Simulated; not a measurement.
Start from ZnO in the wurtzite structure (space group P6_3mc, No. 186; a = 3.2300 Å, c = 5.2144 Å). Axes: x lies along a and z along c of the hexagonal cell.

Calculations: PBEsol, spin-orbit coupling left out.

Perturbation: uniaxial strain ε_zz = +2.40 %, all other strain components held at zero; the atoms relax in the strained cell.

Q: Predict the stress tensor and what it implies for the stiffness.

A: Stress of the strained cell less that of the base (GPa, compression positive):
```
  -2.39    0.00    0.00
   0.00   -2.39    0.00
   0.00    0.00   -5.14
```

Then −Δσ_ii/ε with ε = 0.0240 gives secant stiffness values (nonlinear terms included at this strain): C33 ≈ 214 GPa, C13 ≈ 100 GPa and C23 ≈ 100 GPa.

As a check, the harmonic strain energy −½ V₀ Δσ:ε is 4.5 meV/atom; the computed energy rise is 4.6 meV/atom.

No phonon test of stability was made.
